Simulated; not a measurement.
Formation energies phosphides, arsenides and antimonides: r2SCAN from PBE

Each is the energy of the compound less that of its elements in their usual solids (graphite, black P, α-B, solid Br, I and Hg) or diatomic gases, per atom. Values in eV/atom. Rows that turn metallic or change their spin order or moment between the two levels are left out.

Plane-wave PAW calculations with the program, its default PAW set, cutoff 420 eV, 500 eV for r2SCAN. The structures are at rest with PBE+D3(BJ); other levels are single points on them. Neutral cells; Fermi-Dirac smearing of at most 0.10 eV in the solids, energies taken to zero width. The lattices are those relaxed with PBE+D3(BJ), so at other levels the solids can be strained, which adds to the spread. A dispersion term (D3(BJ), or D4 for r2SCAN) was computed beside these levels and is taken off wherever the name lacks it. No zero-point or thermal terms. The runs are scalar-relativistic, without spin-orbit coupling. † marks rows with a model cell or a structure that isn't matched here to a measured phase.

```tsv
system	spin state with PBE	PBE	r2SCAN
1. InP (P6₂22) †	solids without spin	-0.08	-0.22
2. Mg3Sb2 (P-3m1)	solids without spin	-0.38	-0.50
3. AlGa3As4 (P-4m2) †	solids without spin	-0.39	-0.51
4. Ga3Si2P3 (Pmm2) †	solids without spin	-0.30	…
5. GaAs (P3₂21) †	solids without spin	-0.16	-0.25
6. AlSi3P (Cc) †	solids without spin	-0.07	-0.09
7. GaSb (zinc blende)	solids without spin	-0.17	-0.24
```

Task: Use a least-squares line through the complete rows, the r2SCAN value on the PBE value, to estimate the missing value.

Result: With x = the PBE value and y = the r2SCAN value, the six complete rows give Σx = -1.25, Σy = -1.81, Σx² = 0.3623, Σxy = 0.4936. The slope is b = (nΣxy − ΣxΣy)/(nΣx² − (Σx)²) = 1.144 and the intercept a = (Σy − bΣx)/n = -0.063 eV/atom. The fitted rows themselves scatter about the line by 0.04 eV/atom (root mean square; median size 0.01), most for row 1 (-0.07). For row 4, x = -0.30 gives y = -0.063 + (1.144) × (-0.30) = -0.41 eV/atom. The run itself gives -0.37 eV/atom, so the line misses by 0.04 eV/atom.
